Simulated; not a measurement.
Variants of one calculation on a (101) slab of SiC (cut from a parent of space group no. 186; 12 atoms in the cell)

```
CELL_PARAMETERS angstrom
      3.05538     0.00000     0.00000
      1.52769     5.67068     0.00000
      0.00000     0.00000    15.98550
ATOMIC_POSITIONS crystal
  Si 0.54370 0.35011 0.33733
  Si 0.27555 0.88640 0.31278
  Si 0.15256 0.13237 0.48460
  Si 0.88442 0.66866 0.46005
  Si 0.76143 0.91464 0.63187
  Si 0.49328 0.45093 0.60733
  C  0.39671 0.64408 0.39267
  C  0.12856 0.18037 0.36813
  C  0.00557 0.42635 0.53995
  C  0.73743 0.96264 0.51540
  C  0.61444 0.20862 0.68722
  C  0.34630 0.74491 0.66267
```

Base run A: PBE, PAW files, self-consistent single point.

Its settings: basis.ecutwfc = 420 eV; kpoints.mp_grid.grid = 11 11 1; hamiltonian.xc = pbe; hamiltonian.pseudopotentials = {kind: paw} (the program's default PAW files); scf.occupations.method = gaussian; scf.occupations.width = 0.136 eV.

The starting cell comes from a database of computed structures (which also holds hypothetical and non-ambient phases and stackings), without a prior relaxation at this level. The slab is cut from that crystal, and its faces are unrelaxed. Its lattice was rescaled in the plane by a random factor within 2.5 % of one. Spin polarisation is off, though cut faces can carry moments; the slab shows no gap. In the base run, forces exceed 1 eV/Å.

ΔF is the free energy per atom less that of run A. 

Runs:
- B: vacuum of 18 angstrom (first run: 10 Å); efield.axis: default → 3; efield.dipole_correction: default → true
- C: scf.occupations.width: 0.136 eV → 0.1 eV
- D: vacuum of 12 angstrom (first run: 10 Å)
- E: kpoints.mp_grid.grid: 11 11 1 → 12 12 1
- F: scf.convergence.dr2_threshold: default (1e-07 eV) → 0.001 eV
- G: scf.occupations.width: 0.136 eV → 0.5 eV
- H: scf.mixing.algorithm: default (the program chose MSR1) → anderson; scf.mixing.beta: default → 0.9
- I: scf.self_checks: default → high
- J: scf.mixing.preconditioner: default (the program chose LDOS) → kerker

| run | ΔF (meV/atom) | largest force (eV/Å) | k-points |
|---|---|---|---|
| A | 0.00 | 3.139 | 36 |
| B | 2.5 | 3.175 | 36 |
| C | 1.43 | 3.156 | 36 |
| D | 0.51 | 3.146 | 36 |
| E | -0.08 | 3.138 | 43 |
| F | 0.03 | 3.142 | 36 |
| G | -33.2 | 2.990 | 36 |
| H | 0.00 | 3.139 | 36 |
| I | 0.00 | 3.139 | 36 |
| J | 0.00 | 3.139 | 36 |

Run B against A: The free energy goes up by 2.5 meV/atom and the largest force goes from 3.139 to 3.175 eV/Å.

Run D against A: The free energy is nearly the same (within 1 meV/atom) and the largest force moves little (3.139 to 3.146 eV/Å).

Keys are those of the program.
